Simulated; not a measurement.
The reference is HgSe in the zinc blende structure (space group F-43m, No. 216; a = 6.260 Å).

(Cell as relaxed with PBE.)

Levels (PAW, earlier PAW set): PBE (420 eV, without spin-orbit coupling); PBEsol (420 eV, no spin-orbit coupling).

Each level relaxes its own structure.

```
base                      PBE    PBEsol
-------------------  --------  --------
volume per atom      30.66 Å³  28.84 Å³
lattice parameter a   6.260 Å   6.133 Å
band gap                 zero      zero
```

Now apply this change: cell and atoms relaxed at a pressure of 15 GPa.

```json
[
 {"quantity": "volume per atom", "PBE": "24.89 Å³", "PBEsol": "24.00 Å³"},
 {"quantity": "band gap", "PBE": "zero", "PBEsol": "zero"}
]
```

PBE's volume per atom lies 0.89 Å³ above PBEsol's (3.7 %); the two agree on the band gap. Neither level is exact; PBEsol is the comparison here, not a measurement.

The final k-meshes were 13×13×13 for PBE and 9×9×9 for PBEsol, both Γ-centred. With Hg present, leaving out spin-orbit coupling can change the band edges. Load acts through the strain it causes; cell and atoms are relaxed under it. Stability against distortions was not tested. Tetrahedral semiconductors of this kind turn to denser phases somewhere between about 1 and 50 GPa; those were not computed. Real HgSe has left the zinc blende structure well before 15 GPa, so the compressed cell here is hypothetical. All final runs are without spin polarisation. At ambient pressure, zinc blende HgSe is known as a semimetal with inverted bands, so the zero gap there is not just the functional's error.
